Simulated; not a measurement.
End structure of H on the 1x1 (0001) surface of hcp Co, ferromagnetic, one in a 1x1 cell, started at the site 'hollow Co-Co-Co over Co at depth 2.0 Å':

```yaml
crystal:
  lattice:
    - [2.49292, 0.00000, 0.00000]
    - [-1.24646, 2.15893, 0.00000]
    - [0.00000, 0.00000, 25.50000]
  atoms:
    - { symbol: Co, position: [0.66667, 0.33333, 0.38286] }
    - { symbol: Co, position: [0.33333, 0.66667, 0.45946] }
    - { symbol: Co, position: [0.66667, 0.33333, 0.53956] }
    - { symbol: Co, position: [0.33333, 0.66667, 0.61812] }
    - { symbol: H, position: [0.66667, 0.33333, 0.65385] }
```

Set-up: 5 atoms, 6.0 Å thick at the start under the adsorbate (thin: gaps and levels are the slab's own); mesh 14x14x1; 0.1 eV smearing; dipole correction on; 2 atoms held, the rest relaxed; start symmetry kept, larger cells not searched; spin-polarised, no spin-orbit, no U, no dispersion correction. At the end it is bonded to 3 Co. In PBE it is, or lies within 0.03 eV of, the lowest of the starts that converged.

A negative adsorption energy means that the adsorbate is more stable on the surface than in its reference.

Predict the adsorption energy against ½ H2(g) from PBE run with an electronic-structure code.

-0.45 eV

Predict the work function of the top face from PBE.

4.86 eV

Give the change of the step from the bottom to the top vacuum level, against the clean slab at the level PBE.

-0.10 eV

Give the change of the work function at the level PBE.

-0.12 eV
